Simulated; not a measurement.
# MgO (model structure, started from the litharge type, relaxed to flat square layers with like atoms above each other, P4/mmm, No. 123, 2 atoms in the primitive cell): properties by level of theory

```csv
level (code),equilibrium lattice constant a (Å),c axis length (Å)
PBE,?,5.186
PBEsol,2.809,?
PBE-D3(BJ),2.812,3.774
```

### Question
Fill in the missing entries.

### Answer

- PBE, equilibrium lattice constant a (Å): 2.829
- PBEsol, c axis length (Å): 4.559

The program's density-functional and Hartree–Fock values are scalar-relativistic unless marked +SOC, with PAW data made under PBE.

Static lattice: no zero-point or thermal effects. The layers bind weakly, so c is soft and its last digits under PBE and PBEsol are uncertain.

A model structure was made by putting elements into a prototype or built by hand; it is no filed structure, need not be a known phase, and can be a saddle point held by its symmetry.
